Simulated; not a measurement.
# NiPt: response to strain

Base system: NiPt (space group P4/mmm, No. 123; a = 2.6814 Å, c = 3.5706 Å; ferromagnetic; a cell from a computed database, its experimental status unchecked; relaxed with 0.1 eV smearing). Axes: x, y, z lie along a, b, c of the conventional cell.

Strains are applied to the cell and any free atomic positions relax; under biaxial strain the out-of-plane vector relaxes too.

Method: PBEsol, no spin-orbit coupling.

Only one of these ends up non-magnetic. Which?
A. tensor shear ε_yz = +1.64 %
B. uniaxial strain ε_zz = −0.71 %
C. biaxial strain +0.84 %, plane normal [001], relaxed out of plane
D. uniaxial strain ε_zz = −4.70 %
E. strain tensor (xx, yy, zz, yz, xz, xy) = (+0.88, +0.14, −1.18, −0.85, +1.33, −0.76) %

D, uniaxial strain ε_zz = −4.70 %. Computed: uniaxial strain ε_zz = −0.71 %: ferromagnetic; uniaxial strain ε_zz = −4.70 %: non-magnetic; strain tensor (xx, yy, zz, yz, xz, xy) = (+0.88, +0.14, −1.18, −0.85, +1.33, −0.76) %: ferromagnetic; biaxial strain +0.84 %, plane normal [001], relaxed out of plane: ferromagnetic; tensor shear ε_yz = +1.64 %: ferromagnetic

The magnetic state is the one reached from the starting moments; the real material's order can differ, and small cells can't hold many antiferromagnetic ones. No phonon test of stability was made. Starting moments died away, wholly or in part, for uniaxial strain ε_zz = −4.70 %; another magnetic solution may exist.
